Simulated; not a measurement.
The parent structure is Fe in the bcc (W type) structure (space group Im-3m, No. 229; a = 2.832 Å; ferromagnetic).

The other end (x = 1) is Cr in the bcc (W type) structure (space group Im-3m, No. 229; non-magnetic): 11.55 Å³/atom, gap zero.

All numbers come from PBE, no spin-orbit coupling.

Base values:

Largest site moment: 2.22 μB

Modification: a fraction x = 0.333 of the Fe sites is given to Cr, ordered in a cell of 3 atoms (starting symmetry P-3m1) and fully relaxed.

Tabulated Pauling electronegativity and covalent radius: Fe 1.83, 1.32 Å; Cr 1.66, 1.39 Å.

Starting cell:

```yaml
crystal:
  lattice:
    - [-1.41861, 1.41861, 1.41861]
    - [-2.83723, -2.83723, 0.00000]
    - [2.83723, 0.00000, 2.83723]
  atoms:
    - { symbol: Fe, position: [0.00000, 0.00000, 0.00000] }
    - { symbol: Cr, position: [0.66667, 0.33333, 0.66667] }
    - { symbol: Fe, position: [0.33333, 0.66667, 0.33333] }
```

Problem. What happens to the deviation of the volume from the linear and largest site moment?

Solution. The deviation of the volume from the linear (Vegard-type) interpolation is -0.5 %; the largest site moment falls by 0.13 μB (2.22 μB → 2.09 μB).

Other magnetic orders, which the real material may have, were not ruled out. These are small ordered cells, not random alloys; other orderings at the same x differ. No phonon test of stability was made. At x(Cr) = 0.333 the order is ferrimagnetic: both Fe sites keep 2.09 μB and Cr carries a small opposite moment (-0.33 μB). In pure bcc Cr the starting moment died away. Spin-polarised in the final run: CrFe2 and base; the other runs are not. Real Cr is antiferromagnetic at low temperature and ambient pressure, an order that this cell doesn't hold.
